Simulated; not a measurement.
Cell and atoms of amorphous C80:

```xyz
80
Lattice="9.0707 0.0000 0.0000 0.0000 9.0707 0.0000 0.0000 0.0000 9.0707" Properties=species:S:1:pos:R:3 pbc="T T T"
C      0.7106     5.1924     0.7492
C      5.6248     4.7524     7.9819
C      5.1668     0.6771     6.2370
C      2.8800     6.6586     0.3040
C      8.4101     6.2618     8.2279
C      0.9179     2.4800     5.1310
C      8.1195     8.7392     6.8465
C      0.8596     6.2670     1.8066
C      0.0138     1.2801     4.9520
C      2.9535     4.2526     6.0925
C      4.6043     7.5339     5.5787
C      7.4940     3.6064     1.9173
C      8.2952     3.5538     3.0587
C      9.0210     7.3362     1.2995
C      1.2956     2.5317     6.4678
C      6.3489     4.2636     6.7922
C      8.4552     5.1790     0.1308
C      4.4904     8.4868     6.6710
C      5.9017     1.8559     2.8273
C      5.7475     0.4766     4.9559
C      7.5170     3.6619     4.3393
C      2.3123     6.6578     1.8024
C      5.8771     8.7067     2.1153
C      3.2799     2.3270     1.6489
C      2.4552     4.4604     4.7902
C      1.2893     8.2893     8.3917
C      8.4123     8.2808     3.6290
C      1.9360     2.1337     1.3135
C      5.3379     8.2188     4.5380
C      8.5705     5.9439     4.2098
C      8.7186     0.8565     6.2830
C      3.8052     5.3339     6.4886
C      7.0908     8.6414     1.5320
C      5.2985     7.8818     3.1867
C      5.9094     3.0501     6.1705
C      8.9787     7.5711     8.8352
C      8.5631     1.3119     0.8021
C      7.4767     4.3508     0.6375
C      1.2261     2.8628     0.3791
C      3.1748     5.6094     4.2704
C      2.5818     7.7296     8.4670
C      3.9478     6.2283     5.4296
C      7.9540     8.6270     8.2722
C      3.2715     6.1600     2.9867
C      3.5378     8.5986     7.7256
C      6.5752     2.7764     4.9248
C      5.0986     0.8352     2.1534
C      4.0842     7.2886     2.7436
C      4.4135     5.3273     7.8244
C      0.0909     1.0700     2.2425
C      2.6086     3.0641     6.7973
C      0.5607     4.1016     3.2724
C      1.5065     0.5502     7.8311
C      0.5200     1.5869     7.3383
C      4.9139     2.0047     6.6876
C      3.9511     3.3855     1.0500
C      1.4515     0.9804     1.9783
C      6.2148     2.9814     2.0425
C      3.5365     2.0583     7.2144
C      1.6532     4.2277     0.5059
C      3.5961     5.5692     9.0259
C      7.3602     5.1041     6.2546
C      8.3549     7.3041     4.6939
C      1.3944     3.6051     4.2624
C      7.9347     6.2758     6.9244
C      7.6385     0.3582     0.3811
C      8.7693     0.5601     3.6696
C      2.6316     0.2048     2.2820
C      3.1112     4.3885     0.5944
C      0.1991     2.0772     8.8549
C      5.3596     3.5197     1.0376
C      6.1194     4.3131     0.1821
C      8.1594     7.9009     2.1721
C      2.9042     0.8183     7.6599
C      7.8507     4.8832     4.9581
C      2.9244     7.9454     2.2486
C      6.1801     1.6023     4.1850
C      8.1560     7.4713     6.0994
C      0.3392     5.5735     3.1308
C      3.7515     1.0821     2.1170
```

The numbers are results of PBE-D3(BJ), scalar-relativistic without spin-orbit coupling (plane waves to 420 eV, PAW), not measurements.

A CHGNet melt-quench gave the starting glass, which DFT then relaxed. The hot cell started wider than the set density and was brought back towards it in steps. It is the lowest in DFT energy of 2 quenches. It is a model cell: composition and starting density were chosen by hand, and all elements were melted together. The geometry includes D3(BJ) dispersion. Its density started from a set value of 2.96 and ended at 2.14 g/cm³. The simulated quench (nominally 250 K/ps over its main leg) is rapid and tends to freeze in more defects than a deposited or slowly cooled glass has. A cell of this size samples the disorder only roughly. The volume was free in the relaxation, at fixed shape. Stress components on the final sampling reach 7.2 GPa. On a 2×2×2 Γ-centred mesh force components of up to 0.35 eV/Å stay, since the relaxation ran on one k-point at (1/4, 1/4, 1/4).

Bonds are counted up to C-C 1.76 Å.

Q: Give the coordination numbers, mean bond lengths and angles.

A: 
The mean coordination of C is 3.05 (76 with 3, 4 with 4), the mean C-C bond is 1.451 Å (spread 0.058 Å, 122 counted) and the bond angle at C is mean 118.2°, spread 10.2°.

Q: Which atoms depart from the most common coordination of their element?

A: C8 has 4 (C14 1.49 Å, C22 1.50 Å, C1 1.51 Å, C79 1.58 Å); C22 has 4 (C76 1.49 Å, C8 1.50 Å, C4 1.60 Å, C44 1.60 Å); C36 has 4 (C5 1.55 Å, C14 1.55 Å, C43 1.58 Å, C26 1.62 Å); C54 has 4 (C15 1.50 Å, C53 1.51 Å, C31 1.55 Å, C70 1.63 Å).
